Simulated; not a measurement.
The boundary is one mirror-built cell; no search for the lowest one was made.

System: mirror twin boundary on (112) in Ru (P6_3/mmc), in-plane lattice of the filed cell; relaxed on a coarser mesh with the in-plane cell held.

Zero-bias coherent transport, averaged over 0.1 eV about the Fermi level.

Values are means of three energies within 0.05 eV of the Fermi level, on a potential converged at a Fermi-Dirac width of 0.05 eV. Resistances leave out the leads' Sharvin resistance. Spin-orbit coupling is left out.

Problem. Compute, with PBE, the specific resistance of the junction and the share of channels that pass.

Solution. AR = 0.39 × 10⁻¹⁵ Ω m²; 61 % of the channels of the narrower lead pass.
